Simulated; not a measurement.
A structure of (SrTiO3)4/(PbTiO3)4 cubic perovskite (001) superlattice on SrTiO3 +3.0% (PbTiO3 held in this type, which need not be the stable form; untilted and non-polar, as the cell's symmetry holds it, where a distortion can lie lower) off equilibrium:

```
CELL_PARAMETERS angstrom
      4.05457     0.00000     0.00000
      0.00000     4.05457     0.00000
      0.00000     0.00000    31.03429
ATOMIC_POSITIONS crystal
  Sr 0.00000 0.00000 0.00000
  O  0.50000 0.50000 0.00000
  Ti 0.50000 0.50000 0.06209
  O  0.50000 0.00000 0.06209
  O  0.00000 0.50000 0.06209
  Sr 0.00000 0.00000 0.12418
  O  0.50000 0.50000 0.12418
  Ti 0.50000 0.50000 0.18627
  O  0.50000 0.00000 0.18627
  O  0.00000 0.50000 0.18627
  Sr 0.00000 0.00000 0.24836
  O  0.50000 0.50000 0.24836
  Ti 0.50000 0.50000 0.31045
  O  0.50000 0.00000 0.31045
  O  0.00000 0.50000 0.31045
  Sr 0.00000 0.00000 0.37254
  O  0.50000 0.50000 0.37254
  Ti 0.50000 0.50000 0.43463
  O  0.50000 0.00000 0.43463
  O  0.00000 0.50000 0.43463
  Pb 0.00000 0.00000 0.49754
  O  0.50000 0.50000 0.49754
  Ti 0.50000 0.50000 0.56045
  O  0.50000 0.00000 0.56045
  O  0.00000 0.50000 0.56045
  Pb 0.00000 0.00000 0.62336
  O  0.50000 0.50000 0.62336
  Ti 0.50000 0.50000 0.68627
  O  0.50000 0.00000 0.68627
  O  0.00000 0.50000 0.68627
  Pb 0.00000 0.00000 0.74918
  O  0.50000 0.50000 0.74918
  Ti 0.50000 0.50000 0.81209
  O  0.50000 0.00000 0.81209
  O  0.00000 0.50000 0.81209
  Pb 0.00000 0.00000 0.87500
  O  0.50000 0.50000 0.87500
  Ti 0.50000 0.50000 0.93791
  O  0.50000 0.00000 0.93791
  O  0.00000 0.50000 0.93791
```

Level of theory: PBE (plane waves to 420 eV, PAW). No spin–orbit coupling; the runs are not spin-polarised. Its k-point mesh 6×6×1, Fermi–Dirac width 0.01 eV.

Problem. What forces act on the atoms (eV/Å, in the order given), and what is the pressure?

Solution. 
```csv
atom,Fx,Fy,Fz
Sr1,0.000,0.000,-0.070
O2,0.000,0.000,-0.041
Ti3,0.000,0.000,0.007
O4,0.000,0.000,0.002
O5,0.000,0.000,0.002
Sr6,0.000,0.000,-0.001
O7,0.000,0.000,-0.003
Ti8,0.000,0.000,0.000
O9,0.000,0.000,0.000
O10,0.000,0.000,0.000
Sr11,0.000,0.000,0.001
O12,0.000,0.000,0.003
Ti13,0.000,0.000,-0.007
O14,0.000,0.000,-0.002
O15,0.000,0.000,-0.002
Sr16,0.000,0.000,0.070
O17,0.000,0.000,0.041
Ti18,0.000,0.000,0.452
O19,0.000,0.000,-0.236
O20,0.000,0.000,-0.236
Pb21,0.000,0.000,0.069
O22,0.000,0.000,0.038
Ti23,0.000,0.000,-0.004
O24,0.000,0.000,0.000
O25,0.000,0.000,0.000
Pb26,0.000,0.000,0.000
O27,0.000,0.000,0.002
Ti28,0.000,0.000,0.000
O29,0.000,0.000,0.000
O30,0.000,0.000,0.000
Pb31,0.000,0.000,0.000
O32,0.000,0.000,-0.002
Ti33,0.000,0.000,0.004
O34,0.000,0.000,0.000
O35,0.000,0.000,0.000
Pb36,0.000,0.000,-0.069
O37,0.000,0.000,-0.038
Ti38,0.000,0.000,-0.452
O39,0.000,0.000,0.236
O40,0.000,0.000,0.236
```

Pressure: -4.78 GPa.
